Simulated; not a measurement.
```
CELL_PARAMETERS angstrom
     16.00000     0.00000     0.00000
      0.00000    17.00000     0.00000
      0.00000     0.00000     4.31338
ATOMIC_POSITIONS crystal
  Be 0.40765 0.44982 0.99271
  O  0.41546 0.45406 0.37755
  Be 0.40765 0.55018 0.49271
  O  0.41546 0.54594 0.87755
  Be 0.50000 0.39963 0.49271
  O  0.50000 0.40812 0.87755
  Be 0.50000 0.60037 0.99271
  O  0.50000 0.59188 0.37755
  Be 0.59235 0.44982 0.99271
  O  0.58454 0.45406 0.37755
  Be 0.59235 0.55018 0.49271
  O  0.58454 0.54594 0.87755
  H  0.33948 0.41278 0.84790
  H  0.37005 0.42939 0.51140
  H  0.33948 0.58722 0.34790
  H  0.37005 0.57061 0.01140
  H  0.50000 0.32556 0.34786
  H  0.50000 0.35877 0.01140
  H  0.50000 0.67444 0.84786
  H  0.50000 0.64123 0.51140
  H  0.66052 0.41278 0.84790
  H  0.62995 0.42939 0.51140
  H  0.66052 0.58722 0.34790
  H  0.62995 0.57061 0.01140
```

Computed with PBE (plane waves to 420 eV, PAW). Mesh 1×1×8. No spin polarisation. Periodic along z alone, with about 11 Å of vacuum beside it. An idealised model, cut from the bulk lattice. Only distortions within the start's symmetry and period were free.

Q: Tabulate the two highest filled and two lowest empty levels along the axis, from the valence top.

A: 
```json
[
 {"k (2π/c)": "0.000", "v2 (eV)": "0.00", "v1 (eV)": "0.00", "c1 (eV)": "–", "c2 (eV)": "–"},
 {"k (2π/c)": "0.042", "v2 (eV)": "-0.01", "v1 (eV)": "-0.01", "c1 (eV)": "–", "c2 (eV)": "–"},
 {"k (2π/c)": "0.083", "v2 (eV)": "-0.02", "v1 (eV)": "-0.02", "c1 (eV)": "–", "c2 (eV)": "–"},
 {"k (2π/c)": "0.125", "v2 (eV)": "-0.05", "v1 (eV)": "-0.05", "c1 (eV)": "–", "c2 (eV)": "–"},
 {"k (2π/c)": "0.167", "v2 (eV)": "-0.09", "v1 (eV)": "-0.09", "c1 (eV)": "–", "c2 (eV)": "–"},
 {"k (2π/c)": "0.208", "v2 (eV)": "-0.10", "v1 (eV)": "-0.10", "c1 (eV)": "–", "c2 (eV)": "–"},
 {"k (2π/c)": "0.250", "v2 (eV)": "-0.12", "v1 (eV)": "-0.12", "c1 (eV)": "–", "c2 (eV)": "–"},
 {"k (2π/c)": "0.292", "v2 (eV)": "-0.13", "v1 (eV)": "-0.13", "c1 (eV)": "–", "c2 (eV)": "–"},
 {"k (2π/c)": "0.333", "v2 (eV)": "-0.15", "v1 (eV)": "-0.15", "c1 (eV)": "–", "c2 (eV)": "–"},
 {"k (2π/c)": "0.375", "v2 (eV)": "-0.16", "v1 (eV)": "-0.16", "c1 (eV)": "–", "c2 (eV)": "–"},
 {"k (2π/c)": "0.417", "v2 (eV)": "-0.18", "v1 (eV)": "-0.18", "c1 (eV)": "–", "c2 (eV)": "–"},
 {"k (2π/c)": "0.458", "v2 (eV)": "-0.20", "v1 (eV)": "-0.20", "c1 (eV)": "–", "c2 (eV)": "–"},
 {"k (2π/c)": "0.500", "v2 (eV)": "-0.21", "v1 (eV)": "-0.21", "c1 (eV)": "–", "c2 (eV)": "–"}
]
```
A dash stands for levels within 1 eV of the vacuum level or above it.
